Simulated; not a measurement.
Surface energy of the (331) surface of fcc Rh in its 1x1 cell, outermost plane spacing 0.88 Å in the ideal cut, worked from total energies, which count from the potentials' own zero.

Computed with PBE (plane waves to 420 eV, PAW).

Slab: 12 atoms, 9.7 Å thick at the start (thin: gaps and levels are the slab's own); k 14x7x1, smearing 0.1 eV, dipole-corrected; all atoms relaxed; held to the part of the start's symmetry that mesh and held atoms allow; no spin, no spin-orbit, no U.

```tsv
quantity	value
slab, Rh12	-76830.0274 eV
bulk cell, Rh, on the slab's in-plane mesh	-6402.8887 eV
area of one face	15.985 Å²
```

Problem. What surface energy follows, as the mean over the slab's two faces?

Solution. the slab holds N = 12 bulk cells, so E(slab) − N·E(bulk) = 4.637 eV. Divided by 2A = 31.97 Å² this is 145.1 meV/Å², and with 1 eV/Å² = 16.02 J/m², γ = 2.32 J/m².
